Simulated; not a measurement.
# Response to strain in CdF2

Consider CdF2 in the fluorite structure (space group Fm-3m, No. 225; a = 5.384 Å). Axes: x, y, z lie along the cube axes.

Strains are applied to the cell and any free atomic positions relax; under biaxial strain the out-of-plane vector relaxes too.

All numbers come from PBEsol/PAW, no spin-orbit coupling.

```tsv
biaxial strain, plane normal [001], relaxed out of plane (%)	out-of-plane strain (%)
-3	2.53
-2.5	2.08
-2	1.64
-1.5	?
-1	0.80
-0.5	0.39
0	0.00
```

Fit ε⊥ = −νε + γε² (strains in %) to the rows shown and predict the withheld row.

Least squares on the printed values gives ν = 0.77 (the biaxial Poisson response) and γ = 0.023 (largest residual 0.00 %); this predicts 1.21 %, and the run gives 1.22 %, in agreement.

Whether these cells are dynamically stable was not tested.
